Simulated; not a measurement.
A periodic model of liquid or glassy (it is in mid-quench) Ta28B8N14: The frame is taken from the quench, at a set temperature of 2392 K (mean kinetic temperature of the ramp that ends there 2527 K), run with the CHGNet potential and a short-range wall. N atoms were pushed apart under 1.9 Å during the dynamics, to hinder bonds among them. The volume is set by the preparation, not predicted. It is a model cell: composition and starting density were chosen by hand, and all elements were melted together. Formal charges leave 122 electrons over. Levels lie close to the Fermi energy in this frame, and no moments were tried. The stretch lasted under a few ps.

```
Ta14B4N7
1.0
    8.64769     0.00000     0.00000
    0.00000     8.64769     0.00000
    0.00000     0.00000     8.64769
Ta B N
28 8 14
Direct
  0.91326   0.11495   0.03701
  0.33369   0.57026   0.59366
  0.85438   0.44599   0.96872
  0.44639   0.12011   0.42994
  0.90804   0.18338   0.36979
  0.36694   0.84050   0.84983
  0.67395   0.94921   0.63409
  0.23878   0.63464   0.20866
  0.94776   0.77700   0.09418
  0.86638   0.70864   0.44104
  0.17905   0.26653   0.54463
  0.75238   0.95908   0.30370
  0.26718   0.99307   0.10555
  0.03627   0.79076   0.71437
  0.49473   0.54041   0.07858
  0.99099   0.45851   0.25779
  0.67549   0.65155   0.76645
  0.18686   0.53550   0.85457
  0.48587   0.78109   0.36722
  0.61152   0.86204   0.03519
  0.83947   0.44017   0.58538
  0.58173   0.18179   0.10873
  0.24144   0.30148   0.09314
  0.18396   0.91640   0.43061
  0.57784   0.42032   0.39278
  0.88421   0.15134   0.72313
  0.16079   0.10633   0.80452
  0.51970   0.31939   0.76987
  0.06594   0.61763   0.53699
  0.41892   0.08361   0.92374
  0.43036   0.89988   0.58285
  0.42423   0.06857   0.73515
  0.02610   0.36923   0.75925
  0.74911   0.61479   0.17954
  0.68031   0.18596   0.50950
  0.81224   0.91695   0.89592
  0.07021   0.28396   0.91661
  0.38313   0.35919   0.51850
  0.65441   0.59820   0.54731
  0.01026   0.96405   0.23957
  0.05422   0.07378   0.59886
  0.21033   0.12874   0.30390
  0.43562   0.60805   0.78873
  0.82202   0.27362   0.18603
  0.28327   0.82354   0.62738
  0.08079   0.57319   0.05133
  0.44441   0.31639   0.21063
  0.70260   0.24727   0.90478
  0.91257   0.66448   0.86394
  0.40844   0.77556   0.12189
```

Computed with PBE, scalar-relativistic without spin-orbit coupling (plane waves to 420 eV, PAW). Sampling: one k-point at (1/4, 1/4, 1/4); Fermi-Dirac width 0.1 eV; no spin polarisation. One k-point is coarse where levels lie close to the Fermi energy, as here: forces can move by some tenths of an eV/Å on a denser mesh.

Problem. What static pressure (without the ions' kinetic part) does the frame have on this sampling and cutoff?

Solution. 8.81 GPa

Problem. Predict the force on each atom.

Solution. 
```tsv
atom	Fx	Fy	Fz
Ta1	0.68	-1.80	0.42
Ta2	-1.19	3.65	-3.79
Ta3	-1.13	0.39	-0.72
Ta4	-1.24	0.95	-0.28
Ta5	2.76	-0.85	2.84
Ta6	-0.96	-2.63	-1.63
Ta7	-1.01	-0.34	0.31
Ta8	0.16	1.79	0.70
Ta9	0.42	-0.90	-1.13
Ta10	-3.49	0.12	-1.20
Ta11	-1.56	2.22	-1.44
Ta12	-2.35	-1.91	0.04
Ta13	-1.33	-3.09	4.11
Ta14	0.13	1.77	1.08
Ta15	1.19	-0.30	-1.73
Ta16	-2.15	0.53	2.62
Ta17	0.73	1.85	1.20
Ta18	0.40	-0.92	0.85
Ta19	2.85	-1.54	-1.70
Ta20	1.09	1.12	2.15
Ta21	1.28	-1.53	0.08
Ta22	2.42	-0.70	-2.34
Ta23	-0.04	-0.20	0.54
Ta24	-1.34	0.76	-1.50
Ta25	1.35	0.90	-0.79
Ta26	-5.33	1.87	0.10
Ta27	5.26	0.27	3.00
Ta28	0.01	-1.92	1.04
B29	2.22	-2.69	-1.23
B30	0.48	1.53	0.19
B31	-1.43	1.19	1.80
B32	0.94	0.41	-2.61
B33	0.16	-1.51	-0.13
B34	-0.73	0.53	0.47
B35	1.45	1.03	0.81
B36	0.74	-0.29	-2.61
N37	-1.47	2.05	0.71
N38	2.80	-0.89	-0.41
N39	-0.78	-0.10	-2.25
N40	-2.17	0.11	-0.64
N41	0.11	-3.68	-2.63
N42	1.87	1.40	1.31
N43	1.01	-2.43	2.93
N44	-0.97	3.19	-2.29
N45	-1.58	-0.61	-0.45
N46	-1.53	-1.37	2.55
N47	0.64	3.02	2.25
N48	1.65	0.07	0.78
N49	-0.75	-0.36	-0.20
N50	-0.25	-0.14	-1.16
```
(forces in eV/Å)
